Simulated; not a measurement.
Time series of an NVE run of CdTe (zinc blende), cell Cd32Te32, started from the crystal [in the run: it stayed crystalline; density 5.42 g/cm³, volume +8 % from the start crystal's]. Calculation: PBE, large-core Te (plane waves, PAW). Free energies are counted from the first row's. On the run's last frame a denser k-mesh moved the forces by 0.010 eV/Å rms, the static pressure by -0.15 GPa and the free energy by -32 meV/atom, which is about how far such values are converged.

```tsv
t (fs)	F − F0 (eV)	E_kin (eV)	P (GPa)	gap at the supercell's Γ (eV)
0.0	0.000	2.585	-0.05	0.49
48.0	-0.070	2.655	-0.05	0.51
96.0	0.472	2.115	-0.03	0.50
144.0	-0.210	2.794	-0.19	0.50
192.0	0.356	2.230	-0.09	0.51
240.0	0.432	2.154	-0.08	0.50
288.0	0.118	2.467	-0.09	0.52
336.0	0.354	2.232	-0.01	0.51
384.0	0.051	2.534	-0.04	0.50
432.0	-0.258	2.844	-0.10	0.48
480.0	-0.150	2.735	-0.06	0.48
528.0	-0.033	2.618	-0.09	0.49
576.0	0.261	2.324	-0.11	0.49
624.0	0.244	2.341	-0.13	0.51
672.0	0.284	2.301	-0.16	0.49
720.0	0.482	2.104	-0.11	0.49
768.0	0.038	2.547	-0.15	0.50
816.0	-0.136	2.721	-0.19	0.50
864.0	0.064	2.521	-0.10	0.48
912.0	-0.106	2.691	-0.08	0.50
960.0	0.121	2.465	-0.04	0.48
1008.0	0.131	2.454	-0.06	0.49
1056.0	0.123	2.463	-0.14	0.49
1104.0	0.146	2.439	-0.14	0.49
1152.0	0.395	2.191	-0.04	0.49
1200.0	0.153	2.432	-0.10	0.50
1248.0	-0.153	2.738	-0.20	0.50
1296.0	0.198	2.387	-0.13	0.50
1344.0	0.327	2.259	-0.10	0.51
1392.0	0.171	2.414	-0.12	0.50
1440.0	0.240	2.346	-0.13	0.51
1488.0	0.047	2.538	-0.13	0.49
1536.0	0.024	2.561	-0.05	0.50
1584.0	0.057	2.528	-0.04	0.48
1632.0	-0.068	2.653	-0.10	0.49
1680.0	0.271	2.314	-0.07	0.50
1728.0	0.102	2.483	-0.12	0.50
1776.0	0.094	2.491	-0.14	0.52
1824.0	0.384	2.202	-0.12	0.48
1872.0	0.231	2.355	-0.14	0.48
1920.0	0.015	2.570	-0.12	0.51
1968.0	0.121	2.464	-0.11	0.50
2016.0	-0.085	2.670	-0.11	0.49
2064.0	0.046	2.539	-0.09	0.50
2112.0	0.160	2.426	-0.11	0.48
2160.0	0.311	2.275	-0.10	0.49
2208.0	0.257	2.328	-0.09	0.51
2256.0	0.112	2.473	-0.09	0.52
2304.0	0.156	2.430	-0.14	0.50
2352.0	-0.139	2.724	-0.21	0.50
2400.0	0.134	2.452	-0.11	0.51
2448.0	0.145	2.441	-0.08	0.49
2496.0	-0.062	2.647	-0.15	0.50
2544.0	0.189	2.396	-0.15	0.50
2592.0	0.312	2.273	-0.13	0.49
2640.0	0.093	2.492	-0.15	0.49
2688.0	0.240	2.345	-0.12	0.50
2736.0	0.248	2.337	-0.14	0.51
2784.0	-0.154	2.739	-0.16	0.52
2832.0	0.283	2.302	-0.02	0.51
2880.0	0.283	2.302	-0.05	0.50
2928.0	0.057	2.528	-0.12	0.49
2976.0	0.026	2.559	-0.13	0.49
3024.0	-0.063	2.648	-0.12	0.50
3072.0	0.218	2.367	-0.07	0.48
3120.0	0.013	2.572	-0.15	0.48
3168.0	-0.100	2.685	-0.16	0.50
3216.0	0.402	2.184	-0.08	0.48
3264.0	0.491	2.094	-0.11	0.48
3312.0	0.422	2.164	-0.12	0.50
3360.0	0.176	2.409	-0.14	0.50
3408.0	-0.028	2.613	-0.17	0.50
```

### Question
Estimate the mean temperature and pressure of the run and judge its energy conservation.

### Answer
With 3N − 3 = 189 degrees of freedom, T = 2⟨E_kin⟩/((3N − 3)k_B) = 301 ± 1 K over all steps; mean pressure -0.11 ± 0.01 GPa; F + E_kin drifts by 0.00 meV/atom per ps, negligible against the kinetic energy of 38 meV/atom. The gap at the supercell's Γ point averages 0.50 eV.
